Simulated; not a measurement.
Band offset of Si/ZnS (110) on Si by the potential line-up, from a (110) superlattice of 5 layers of Si and 9 of ZnS (both in the zinc blende type), in-plane lattice that of Si; the cell holds Si10Zn9S9. Offsets are the edge of ZnS less that of Si.

Values marked by level come from PBE (plane waves to 420 eV, PAW); r2SCAN (plane waves to 500 eV, PAW); HSE06 (plane waves to 420 eV, PAW). Geometries and values that name no level are of the first. Scalar-relativistic, without spin–orbit coupling; PBE gaps are too small against experiment. Its k-point mesh 6×5×1, Fermi–Dirac width 0.01 eV. HSE06 ran on meshes of its own (5×4×5); its edges and gaps are taken over the mesh and over extra points off it, mostly where PBE has its edges.

```tsv
quantity (eV)	Si	ZnS
valence edge over the bulk's mean potential (HSE06)	4.333	1.431
conduction edge over the same (HSE06)	5.494	4.603
```

In the superlattice the mean electrostatic potential energy in ZnS lies +1.225 eV against that in Si (PBE).

Q: Work out the offsets and the type of alignment.

A: Valence: 1.431 − (4.333) + (+1.225) = -1.68 eV. Conduction: 4.603 − (5.494) + (+1.225) = +0.33 eV. The junction is type I (straddling).
